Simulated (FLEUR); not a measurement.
Worked example: self-consistent single point of a sheet of ZrSe2 (3 atoms in the cell) in FLEUR.

Level of theory: PBE, all-electron FLAPW (FLEUR, film geometry), scalar-relativistic valence run with FLEUR.

```xyz
3
Lattice="3.7367 0.0000 0.0000 -1.8684 3.2361 0.0000 0.0000 0.0000 17.0999" Properties=species:S:1:pos:R:3 pbc="T T T"
Zr     0.0000     0.0000     8.5499
Se     0.0000     2.1574    10.0999
Se     1.8684     1.0787     7.0000
```

Reference input (self-consistent single point, DFT, PBE, all-electron FLAPW (FLEUR, film geometry), scalar-relativistic valence): Kmax = 3.6 1/bohr; GmaxXC = 10.8 1/bohr; xcFunctional = pbe; jspins = 1; l_soc = F; mode = gauss; fermiSmearingEnergy = 0.00499791 Htr; mesh (inpgen div1-3) = 7 7 1; inpgen gamma flag = false; Gmax = 10.8 1/bohr; numbands = 0; maxIterBroyd = 25. This run's input differs from it in these lines:

```diff
@@ -15,3 +15,3 @@
 &comp jspins=1 /
-&kpt div1=7 div2=7 div3=1 /
+&kpt div1=4 div2=4 div3=1 gamma=t /
 &end /
```

The program printed (abridged):

```
 Iteration:     1   Distance:       6.89830464 me/bohr^3
 Iteration:     2   Distance:       6.45349667 me/bohr^3
 Iteration:     3   Distance:       2.69242600 me/bohr^3
 Iteration:     4   Distance:       1.91132087 me/bohr^3
 Iteration:     5   Distance:       0.83456904 me/bohr^3
   [... 16 lines left out ...]
 Iteration:    22   Distance:       0.00002975 me/bohr^3
 Iteration:    23   Distance:       0.00002283 me/bohr^3
 Iteration:    24   Distance:       0.00001339 me/bohr^3
 Iteration:    25   Distance:       0.00000806 me/bohr^3
 Reset of history
 Run finished successfully
 Stop message:
   Structural relaxation: new displacements generated

[file out, last iteration]
             iter=     26
[...]
          vacuum :                            -0.0014682885
 9990nmzxy=  100
 9992nmzdiff=  153
          vacuum :                            -0.0217673238
          total density-effective poten   -1.3688135013E+04
          vacuum :                            -0.0192639560
          total charge density-energy d   -2.9050589156E+02
 Updated energy parameters for spin:           1
[...]
 fermi energy and band-weighting factors:
    0.147076    0.201424

[...]
FERMIE:
          first approx. to ef    (T=0)  :  -0.203398 htr   (energy of the highest occ. eigenvalue)
          number of occ. states  (T=0)  :         88
          first approx. to seigv (T=0)  : -55.932343 htr
   [... lines left out ...]
          total moment                 =     0.00000
 Direct bandgap for spin            1 :    3.9222423092120984E-002  Htr
 ---->    free energy=                     -8459.8248969087 htr
   [... lines left out ...]
      extrapolation for T->0
 ---->    total electron energy=           -8459.8248969087 htr
 ***** TOTAL FORCES ON ATOMS *****
 TOTAL FORCE FOR ATOM TYPE=  1  X=  0.000   Y=  0.000   Z=  0.000
                       FX_TOT= 0.000000 FY_TOT= 0.000000 FZ_TOT= 0.000000
 TOTAL FORCE FOR ATOM TYPE=  2  X=  3.531   Y= -2.038   Z=  2.929
                       FX_TOT= 0.000000 FY_TOT= 0.000000 FZ_TOT= 0.012779
```

The run converged in 25 iterations. FLEUR gives forces in its relaxation mode, with a further iteration, so its stop message speaks of a relaxation. Against the reference run the total energy rises by 36.5 meV/atom and the gap on the mesh goes from 0.517 to 0.437 eV.

The starting cell was generated: these elements placed on a structure prototype, without a prior relaxation; it need not be a known phase or ordering of this composition. Its lattice was rescaled in the plane by a random factor within 2.5 % of one. Values depend on the basis (sphere radii, cutoffs, local orbitals), which need not be converged.
